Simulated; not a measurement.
A structure of germanene on germanene (facing atoms over hollows or bridges; germanene a predicted or substrate-bound sheet, here free) off equilibrium:

```yaml
crystal:
  lattice:
    - [4.02076, 0.00000, 0.00000]
    - [-2.01038, 3.48208, 0.00000]
    - [0.00000, 0.00000, 22.91000]
  atoms:
    - { symbol: Ge, position: [0.33333, 0.66667, 0.39284] }
    - { symbol: Ge, position: [0.66667, 0.33333, 0.42252] }
    - { symbol: Ge, position: [0.00000, 0.33333, 0.57748] }
    - { symbol: Ge, position: [0.66667, 0.66667, 0.60716] }
```

Calculation: PBE+D3(BJ) (plane waves to 420 eV, PAW). Spin–orbit coupling is left out. Its k-point mesh 12×12×1, Fermi–Dirac width 0.05 eV. A dipole correction is on.

What forces act on the atoms (eV/Å, in the order given)?


```tsv
atom	Fx	Fy	Fz
Ge1	-0.016	-0.004	-0.030
Ge2	0.004	0.004	0.257
Ge3	-0.004	0.004	-0.257
Ge4	0.016	-0.004	0.030
```
